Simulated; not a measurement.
Start from W2C (space group P-3m1, No. 164; a = 3.0415 Å, c = 4.6473 Å). Axes: x lies along a and z along c of the hexagonal cell.

Method: r2SCAN+rVV10, scalar-relativistic without spin-orbit coupling.

Strains are applied to the cell and any free atomic positions relax; under biaxial strain the out-of-plane vector relaxes too.

One change was made to it. Results:

The pressure (mean of the normal stresses, compression positive) goes from zero to 18.6 GPa; the shortest interatomic distance falls by 0.032 Å, from 2.117 Å to 2.085 Å.

Which of these changes matches the shifts?
A) uniaxial strain ε_xx = −4.90 %
B) biaxial strain −1.35 %, plane normal [001], relaxed out of plane
C) biaxial strain −0.34 %, plane normal [001], relaxed out of plane

A, uniaxial strain ε_xx = −4.90 %. For comparison, the pressure in the other runs: biaxial strain −0.34 %, plane normal [001], relaxed out of plane gives 1.0 GPa; biaxial strain −1.35 %, plane normal [001], relaxed out of plane gives 3.7 GPa.

Without a gap, meshes like the base's 18×18×10 leave anisotropic stresses uncertain by several tenths of a GPa, and small strain energies with them. Stability against distortions was not tested. All final runs are without spin polarisation.
